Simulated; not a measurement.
Consider the formation energy of V_Ir in Ir (fcc, Fm-3m). Reaction: 107 Ir (fcc) → cell A.

Cell A: a supercell of 108 sites of Ir (fcc, Fm-3m) with one empty Ir site amid 12 Ir; spin state with PBE: run without spin, k-point mesh 3×3×3.
```
CELL_PARAMETERS angstrom
     11.61526     0.00000     0.00000
      0.00000    11.61526     0.00000
      0.00000     0.00000    11.61526
ATOMIC_POSITIONS crystal
  Ir 0.99996 0.00000 0.00000
  Ir 0.00017 0.16683 0.16683
  Ir 0.16647 0.00000 0.16659
  Ir 0.16647 0.16659 0.00000
  Ir 0.99992 0.00000 0.33314
  Ir 0.00047 0.16714 0.50000
  Ir 0.16674 0.00000 0.50000
  Ir 0.16680 0.16700 0.33347
  Ir 0.99992 0.00000 0.66686
  Ir 0.00017 0.16683 0.83317
  Ir 0.16647 0.00000 0.83341
  Ir 0.16680 0.16700 0.66653
  Ir 0.99992 0.33314 0.00000
  Ir 0.00047 0.50000 0.16714
  Ir 0.16680 0.33347 0.16700
  Ir 0.16674 0.50000 0.00000
  Ir 0.00033 0.33347 0.33347
  Ir 0.00223 0.50000 0.50000
  Ir 0.16886 0.33553 0.50000
  Ir 0.16886 0.50000 0.33553
  Ir 0.00033 0.33347 0.66653
  Ir 0.00047 0.50000 0.83286
  Ir 0.16680 0.33347 0.83300
  Ir 0.16886 0.50000 0.66447
  Ir 0.99992 0.66686 0.00000
  Ir 0.00017 0.83317 0.16683
  Ir 0.16680 0.66653 0.16700
  Ir 0.16647 0.83341 0.00000
  Ir 0.00033 0.66653 0.33347
  Ir 0.00047 0.83286 0.50000
  Ir 0.16886 0.66447 0.50000
  Ir 0.16680 0.83300 0.33347
  Ir 0.00033 0.66653 0.66653
  Ir 0.00017 0.83317 0.83317
  Ir 0.16680 0.66653 0.83300
  Ir 0.16680 0.83300 0.66653
  Ir 0.33333 0.00000 0.00000
  Ir 0.33333 0.16714 0.16714
  Ir 0.50019 0.00000 0.16659
  Ir 0.50019 0.16659 0.00000
  Ir 0.33333 0.00000 0.33341
  Ir 0.33333 0.16890 0.50000
  Ir 0.49993 0.00000 0.50000
  Ir 0.49986 0.16700 0.33347
  Ir 0.33333 0.00000 0.66659
  Ir 0.33333 0.16714 0.83286
  Ir 0.50019 0.00000 0.83341
  Ir 0.49986 0.16700 0.66653
  Ir 0.33333 0.33341 0.00000
  Ir 0.33333 0.50000 0.16890
  Ir 0.49986 0.33347 0.16700
  Ir 0.49993 0.50000 0.00000
  Ir 0.33333 0.33553 0.33553
  Ir 0.49781 0.33553 0.50000
  Ir 0.49781 0.50000 0.33553
  Ir 0.33333 0.33553 0.66447
  Ir 0.33333 0.50000 0.83110
  Ir 0.49986 0.33347 0.83300
  Ir 0.49781 0.50000 0.66447
  Ir 0.33333 0.66659 0.00000
  Ir 0.33333 0.83286 0.16714
  Ir 0.49986 0.66653 0.16700
  Ir 0.50019 0.83341 0.00000
  Ir 0.33333 0.66447 0.33553
  Ir 0.33333 0.83110 0.50000
  Ir 0.49781 0.66447 0.50000
  Ir 0.49986 0.83300 0.33347
  Ir 0.33333 0.66447 0.66447
  Ir 0.33333 0.83286 0.83286
  Ir 0.49986 0.66653 0.83300
  Ir 0.49986 0.83300 0.66653
  Ir 0.66671 0.00000 0.00000
  Ir 0.66650 0.16683 0.16683
  Ir 0.83333 0.00000 0.16662
  Ir 0.83333 0.16662 0.00000
  Ir 0.66674 0.00000 0.33314
  Ir 0.66619 0.16714 0.50000
  Ir 0.83333 0.00000 0.50000
  Ir 0.83333 0.16659 0.33314
  Ir 0.66674 0.00000 0.66686
  Ir 0.66650 0.16683 0.83317
  Ir 0.83333 0.00000 0.83338
  Ir 0.83333 0.16659 0.66686
  Ir 0.66674 0.33314 0.00000
  Ir 0.66619 0.50000 0.16714
  Ir 0.83333 0.33314 0.16659
  Ir 0.83333 0.50000 0.00000
  Ir 0.66633 0.33347 0.33347
  Ir 0.66444 0.50000 0.50000
  Ir 0.83333 0.33341 0.50000
  Ir 0.83333 0.50000 0.33341
  Ir 0.66633 0.33347 0.66653
  Ir 0.66619 0.50000 0.83286
  Ir 0.83333 0.33314 0.83341
  Ir 0.83333 0.50000 0.66659
  Ir 0.66674 0.66686 0.00000
  Ir 0.66650 0.83317 0.16683
  Ir 0.83333 0.66686 0.16659
  Ir 0.83333 0.83338 0.00000
  Ir 0.66633 0.66653 0.33347
  Ir 0.66619 0.83286 0.50000
  Ir 0.83333 0.66659 0.50000
  Ir 0.83333 0.83341 0.33314
  Ir 0.66633 0.66653 0.66653
  Ir 0.66650 0.83317 0.83317
  Ir 0.83333 0.66686 0.83341
  Ir 0.83333 0.83341 0.66686
```

Reference: Ir (fcc, Fm-3m), 108 atoms in the cell, the relaxed perfect crystal repeated, atoms not moved again; spin state with PBE: run without spin, k-point mesh 3×3×3 on the run's own vectors.

Computed with an electronic-structure code (plane waves, PAW), the program's default PAW set, cutoff 420 eV, 500 eV for r2SCAN. The structures are at rest with PBE, within the held lattices; other levels are single points on them. Neutral cells; Fermi-Dirac smearing of at most 0.10 eV in the solids, energies taken to zero width. The lattices are those relaxed with PBE, so at other levels the solids can be strained, which adds to the spread. Larger cells are relaxed from a start prepared with the learned potential CHGNet, on a coarser mesh till forces fall under 0.03 eV/Å, which some starts already meet. A dispersion term (D3(BJ), or D4 for r2SCAN) was computed beside these levels and is taken off wherever the name lacks it. The PAW files were made for PBE and serve at the other functionals too. Space groups of crystals are read within 0.01 Å. No zero-point or thermal terms. Cells are local rest points, mostly with their start's symmetry. The runs are scalar-relativistic, without spin-orbit coupling. Values are for these cell sizes. Mesh and cell size may move defect energies by 0.1 eV or more. Cell A has symmetry Pm-3m within 0.02 Å and got no random move, so less symmetric positions, which may lie lower, weren't tried.

Problem. Give the value at the level PBE.

Solution. 1.66 eV, for 107 Ir (fcc) → cell A.

Problem. List the value at the remaining levels and say how far they part.

Solution. 
```json
[
 {"Level": "r2SCAN", "value (eV)": "1.90", "less PBE": "0.24"}
]
```

The levels shown span 0.24 eV, from PBE (1.66) to r2SCAN (1.90).

The program is a first-principles code.
